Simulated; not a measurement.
A structure of (Hf,Y)(O,F)O alloy cell HfYFO3 (baddeleyite start) off equilibrium:

```xyz
24
Lattice="4.5005 -0.0181 5.4636 -5.4267 5.3738 -0.0282 -5.3523 -5.2999 -0.0527" Properties=species:S:1:pos:R:3 pbc="T T T"
Y     -4.5081     2.5913     3.7832
Hf    -4.4478    -2.8400     3.8456
Hf    -1.7299     2.8138     1.4838
Y     -1.8737    -2.4540     1.5935
Hf     3.0299    -0.1609     4.2823
Y     -2.1483    -0.1151     4.2653
Hf    -4.0666     0.1467     1.0899
Y     -9.4348     0.2171     1.1460
O      1.5917    -1.1756     5.3352
O     -3.8254    -1.4967     5.3187
O     -2.2447     1.3529     0.0531
O     -7.9953     1.4214     0.0090
O     -3.0202     1.3626     2.5349
O     -2.9548    -4.0117     2.9208
O     -3.0762     4.0580     2.6473
O     -3.5452    -1.2878     2.5806
F     -5.5310     1.4943     1.9712
O     -5.4335    -3.5241     2.0322
F     -0.8732     3.6955     3.6791
O     -0.7577    -1.5169     3.2493
O     -5.7975    -0.9781     0.8077
F     -0.4577    -0.9998     0.5734
F     -5.9448     0.9199     4.5186
O     -0.2964     1.1566     4.8713
```

Computed with PBE (plane waves to 420 eV, PAW). Spin–orbit coupling is left out. Its k-point mesh 4×4×4, Fermi–Dirac width 0.01 eV.

**Question.** What forces act on the atoms (eV/Å, in the order given), and what is the pressure?

**Answer.** 
```csv
atom,Fx,Fy,Fz
Y1,0.050,0.089,-0.003
Hf2,0.162,-0.155,0.126
Hf3,-0.081,-0.139,-0.190
Y4,-0.108,0.032,0.101
Hf5,0.072,0.052,0.010
Y6,0.040,-0.051,-0.049
Hf7,0.082,0.057,-0.137
Y8,0.174,0.148,0.088
O9,-0.012,-0.182,-0.081
O10,0.057,0.257,0.171
O11,-0.039,-0.018,-0.038
O12,-0.072,0.062,0.060
O13,-0.001,0.057,0.278
O14,0.010,0.052,-0.255
O15,-0.310,0.035,0.064
O16,0.228,-0.107,-0.064
F17,-0.177,0.073,0.111
O18,0.157,-0.212,-0.152
F19,-0.021,0.124,-0.074
O20,-0.026,-0.155,0.043
O21,-0.004,0.060,-0.093
F22,-0.001,-0.107,0.075
F23,0.122,0.170,0.027
O24,-0.303,-0.144,-0.020
```

Pressure: 0.76 GPa.
